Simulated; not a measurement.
The parent structure is MoSe₂ in the 2H-MoS2 type structure (space group P6_3/mmc, No. 194; a = 3.228 Å, c = 12.346 Å; layered, stacked along the Cartesian z axis).

Levels (PAW, earlier PAW set): PBEsol-D3(BJ) (420 eV, without spin-orbit coupling); r2SCAN (500 eV, no spin-orbit coupling); HSE06 (420 eV, no spin-orbit coupling); PBEsol+SOC (420 eV, noncollinear with spin-orbit coupling).

One geometry, relaxed with PBEsol-D3(BJ), under each level:

The valence-band top lists the three highest levels at Γ (Kramers pairs under SOC), from the VBM.

```csv
level,band gap,lowest conduction level above the VBM at special points,valence-band top at Γ,hole mass
PBEsol-D3(BJ),0.54 eV,K 1.17 eV; H 1.20 eV; M 1.59 eV; L 1.62 eV,"0.00, -0.52, -1.48 eV","2.1 mₑ along c, 0.63 mₑ across (at Γ)"
r2SCAN,0.69 eV,K 1.27 eV; H 1.28 eV; M 1.69 eV; L 1.72 eV,–,–
HSE06,1.02 eV,K 1.65 eV; H 1.66 eV; M 2.15 eV; Γ 3.12 eV,–,–
PBEsol+SOC,0.53 eV,K 1.11 eV; H 1.17 eV; M 1.57 eV; L 1.60 eV,"0.00, -0.54, -1.44 eV","2.0 mₑ along c, 0.62 mₑ across (at Γ)"
```

Single points use the geometry relaxed with PBEsol-D3(BJ). The hybrid gap comes from the SCF mesh plus the semilocal run's edge points and a few special points and is an upper bound. The spin-orbit shifts are approximate. Masses are band curvatures over ±0.01 Å⁻¹ around the edge. No phonon test of stability was made.
